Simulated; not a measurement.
Here is the system:

```
CELL_PARAMETERS angstrom
      0.00000     2.59100     2.56509
      2.59100     0.00000     2.56509
      2.59100     2.59100     0.00000
ATOMIC_POSITIONS crystal
  Mg 0.00000 0.00000 0.00000
  S  0.50000 0.50000 0.50000
```

No spin polarisation.

Method: PBEsol, PAW, cutoff 420 eV, no spin-orbit coupling. Settings: 11×11×11 k-points, 0.05 eV Fermi–Dirac smearing.

Problem. Estimate the stress (xx, yy, zz, yz, xz, xy; compression positive).

Solution. (0.42, 0.42, 1.62, 0.00, 0.00, 0.00) GPa.

Problem. What is the computed electron mass?

Solution. 0.52 mₑ along k, 0.29 mₑ across (at M of the strained tetragonal cell, which is the cubic cell's X point along z).

Problem. What is the computed smallest direct gap?

Solution. 3.75 eV.

Problem. Estimate the valence-band top at Γ (three highest levels, from the VBM).

Solution. 0.00, 0.00, -0.04 eV.

The cells carry an imposed strain or load. Masses are band curvatures over ±0.01 Å⁻¹ around the edge. Along k means along the line from Γ to the band edge. Whether these cells are dynamically stable was not tested. The cell was made from MgS in the rock salt structure (space group Fm-3m, No. 225) by this change: uniaxial strain ε_zz = −1.00 %.
